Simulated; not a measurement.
Unnamed-code run on a (111) slab of TiPbO3 (cut from a parent of space group no. 221; 15 atoms in the cell): self-consistent single point.

Method of the run: PBE, PAW files (plane waves; the unnamed code).

```
PbTiO3
1.0
    5.50700     0.00000     0.00000
    2.75350     4.76920     0.00000
    0.00000     0.00000    19.72890
Ti Pb O
3 3 9
Direct
  0.63860   0.30570   0.35481
  0.30527   0.97237   0.47096
  0.97193   0.63903   0.58711
  0.97193   0.63903   0.41289
  0.63860   0.30570   0.52904
  0.30527   0.97237   0.64519
  0.97193   0.13903   0.41289
  0.47193   0.13903   0.41289
  0.47193   0.63903   0.41289
  0.63860   0.80570   0.52904
  0.13860   0.80570   0.52904
  0.13860   0.30570   0.52904
  0.30527   0.47237   0.64519
  0.80527   0.47237   0.64519
  0.80527   0.97237   0.64519
```

Reference input (self-consistent single point, DFT, PBE, plane waves, PAW files): basis.ecutwfc = 420 eV; kpoints.mp_grid.grid = 4 4 1; hamiltonian.xc = pbe; hamiltonian.pseudopotentials = {kind: paw} (the program's default PAW files); scf.occupations.method = methfessel_paxton; scf.occupations.width = 0.136 eV. This run's input differs from it in these lines:

Unnamed-code input:
```diff
@@ -30,3 +30,3 @@
 scf:
-  occupations: { method: methfessel_paxton, width: 0.136 }
+  occupations: { method: methfessel_paxton, width: 0.5 }
 output:
```

Output (repeated stretches shortened):

```
SCF iter   1: F=—  HF=-48362.766515 eV  |F-HF|=—  |Δ(HF+E_count)|=         —  Δρ=1.28e-1  dr2=1.47e2  ethr=3.10e-3  ⟨swp⟩=5.2  Hψ=1386  notcnv=0
all-band conjugate gradients solve this SCF's bands
preconditioner: auto → Resta (q_TF=auto, 2.172 Å⁻¹)
SCF iter   2: F=—  HF=-48457.555986 eV  |F-HF|=—  |Δ(HF+E_count)|=    9.48e1  S|Δr|=    0.00e0  Δρ=3.54e-1  dr2=3.56e3  ethr=3.10e-3  ⟨swp⟩=7.5  Hψ=999  notcnv=0  defer=43  recentre
   [... lines left out ...]
SCF iter  14: F=—  HF=-48334.217012 eV  |F-HF|=—  |Δ(HF+E_count)|=   3.04e-4  S|Δr|=    0.00e0  Δρ=2.49e-5  dr2=5.49e-6  ethr=6.34e-8  ⟨swp⟩=2.0  Hψ=501  notcnv=0  defer=15
SCF iter  15: F=—  HF=-48334.217015 eV  |F-HF|=—  |Δ(HF+E_count)|=   2.95e-6  S|Δr|=    0.00e0  Δρ=6.54e-6  dr2=3.49e-7  ethr=4.16e-9  ⟨swp⟩=2.8  Hψ=532  notcnv=0  defer=15
SCF iter  16: F=-48334.217016 eV  HF=-48334.217016 eV  |F-HF|=1.13e-8  |Δ(HF+E_count)|=   6.89e-7  S|Δr|=    0.00e0  Δρ=2.93e-6  dr2=7.87e-8  ethr=7.58e-11  ⟨swp⟩=18.8  Hψ=1924  notcnv=0
SCF 1 converged in 16 iterations: F = -48334.217016 eV  dr2 = 7.87e-8
Stability not checked (fill_not_monotonic)
Free energy (F): -48334.217016 eV
Internal energy: -48334.043045 eV  (E = F + TS)
E sigma→0 (E₀):  -48334.173523 eV
Entropy (-TS):   -0.173971 eV (-11.598 meV/atom)
Fermi energy:    1.245435 eV
--- Forces (eV/Å), atoms counted from 1 ---
  atom   1  Ti    -0.00000000    -0.00000000     5.78936271
  atom   2  Ti     0.00000000    -0.00000000     2.74528652
  atom   3  Ti     0.00000000    -0.00000000     4.69791653
  atom   4  Pb     0.00000000     0.00000000     1.31836598
   [... lines left out ...]
  atom  15  O      0.00000004    -0.84119867    -1.13642287
--- Stress (GPa, compression-positive) ---
        0.237431      -0.000000       0.000000
       -0.000000       0.237431       0.000000
        0.000000       0.000000      -2.169976
  P = ⅓ Tr σ = -0.5650 GPa (-5.650 kbar)
  The stress holds the Pulay correction. Without it, at fixed plane waves, as pw.x and ABINIT print it: P = -0.6955 GPa
```

The run converged in 16 iterations. Against the reference run the free energy falls by 5.2 meV/atom and the largest force goes from 6.075 to 5.789 eV/Å.

The starting cell comes from a database of computed structures (which also holds hypothetical and non-ambient phases and stackings), without a prior relaxation at this level. The slab is cut from that crystal, and its faces are unrelaxed. Its lattice was rescaled in the plane by a random factor within 2.5 % of one. Spin polarisation is off, so a magnetic state, if there is one, cannot be reached. The two faces of this cut differ, and no dipole correction was used. Forces in this geometry exceed 1 eV/Å.
